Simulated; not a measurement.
## F on the 1x1 (100) surface of monoclinic ZrO2 (cut with top plane 2 O), one in a 1x1 cell, started at the site 'hollow O-O-O'

Host crystal: monoclinic ZrO2, with a band gap (PBE, scalar-relativistic without spin-orbit coupling).

All values below come from PBE (plane waves to 420 eV, PAW).

Slab: 25 atoms, 9.4 Å thick at the start under the adsorbate (thin: gaps and levels are the slab's own); k 4x4x1, smearing 0.01 eV, dipole-corrected; 12 atoms held, the rest relaxed; no symmetry held; spin-polarised, ending with about 1.0 μB a cell, a value that depends on the mesh; orders that need a larger cell were not tried, no spin-orbit, no U, no dispersion correction. The slab shows no gap over 0.04 eV on its mesh. At the end it is bonded to Zr. In PBE it is, or lies within 0.03 eV of, the lowest of the starts that converged.

adsorption energy against ½ F2(g): -156 kJ/mol
work function of the top face: 8.77 eV
change of the step from the bottom to the top vacuum level, against the clean slab: 1.52 eV
energy released by relaxation: 1.36 eV
height of the binding atom over the mean of the host atoms within 0.3 Å of the top one: 44.9 pm
nearest host atoms of the binding atom: Zr at 1.92 Å, O at 2.77 Å, O at 2.82 Å
largest move of a host atom: 0.32 Å
caution: the clean host was not checked against rearrangement in a larger or rattled cell
note: in the relaxation the adsorbate left its starting site by 0.9 Å
cost: very roughly 30 core-minutes

A negative adsorption energy means that the adsorbate is more stable on the surface than in its reference.
